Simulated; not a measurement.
Surface energy of the (31-40) surface of hcp Zr in its 1x1 cell, outermost plane spacing 0.52 Å in the ideal cut, worked from total energies, which count from the potentials' own zero.

Level of theory: PBE (plane waves to 420 eV, PAW).

Slab: 28 atoms, 10.6 Å thick at the start; k 7x4x1, smearing 0.1 eV, dipole-corrected; all atoms relaxed; symmetry of the start imposed; no spin, no spin-orbit, no U.

```json
[
 {"quantity": "slab, Zr28", "value": "-117134.6227 eV"},
 {"quantity": "bulk cell, Zr2, on the slab's in-plane mesh", "value": "-8367.6709 eV"},
 {"quantity": "area of one face", "value": "60.256 Å²"}
]
```

Question: What surface energy follows, as the mean over the slab's two faces?

Answer: the slab holds N = 14 bulk cells, so E(slab) − N·E(bulk) = 12.770 eV. Divided by 2A = 120.51 Å² this is 106.0 meV/Å², and with 1 eV/Å² = 16.02 J/m², γ = 1.70 J/m².
